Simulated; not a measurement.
**Si: energy against volume**

Si (diamond, Fd-3m, 19.706 Å³/atom at rest, cube axes along x, y and z) under an equal strain ε along all three axes. LDA in a plane-wave DFT program (PAW, default set), 420 eV, 11×11×11 Γ-centred mesh, Fermi-Dirac smearing 0.05 eV; ions are relaxed within the symmetry of each cell.

Here V stands for volume and E for E less E0.

| volume (Å³/atom) | E less E0 (meV/atom) | pressure (GPa) |
|---|---|---|
| 18.547 | 22.77 | 6.64 |
| 18.832 | 12.60 | 4.81 |
| 19.121 | 5.50 | 3.09 |
| 19.412 | 1.36 | 1.49 |
| 19.706 | 0.00 | -0.01 |
| 20.003 | 1.32 | -1.40 |
| 20.303 | 5.18 | -2.71 |
| 20.606 | 11.46 | -3.92 |
| 20.912 | 20.05 | -5.05 |
| 21.533 | ? | ? |

The 9 complete rows are fitted with the third-order Birch-Murnaghan form, a cubic in V^(-2/3), E against V. With u = V^(-2/3) - 0.137, the rows have u = 0.005720, 0.004276, 0.002849, 0.001448, 0.000067, -0.001293, -0.002633, -0.003953, -0.005254. Least squares gives E = 0.007 - 99.0·u + 709976·u² + 524148·u³. Residuals (row less fit): 0.002, -0.006, 0.000, 0.006, -0.004, -0.001, 0.000, 0.000, 0.000; standard error 0.004 (degrees of freedom: 5). Its minimum lies at u = 0.000070, so V0 = (0.137070)^(-3/2) = 19.71. There d²E/du² = 1420000 and d³E/du³ = 3145000, so B0 = (4/9) × 19.71^(-7/3) × 1420000 × 0.160218 = 96.4 GPa (the last factor turns the table's units into GPa).

Problem. Predict the withheld E at V = 21.533 from the fit, and compare with the calculation.

Solution. u = -0.007800, so E = 0.007 - 99.0 × (-0.007800) + 709976 × (-0.007800)² + 524148 × (-0.007800)³ = 43.725 meV/atom. The calculation gives 43.64 meV/atom, 0.085 meV/atom below the prediction (0.2 % of the range of E in the table). The row lies outside the fitted rows, so this is an extrapolation. The fitted rows scatter only by rounding.

Other structures, which can take over under pressure, weren't tried. Rows are the converged runs of the series near zero and its far end; series whose fitted rows scatter by over a few per cent of the range, as at a crossing or softening among them, aren't shown in this form.
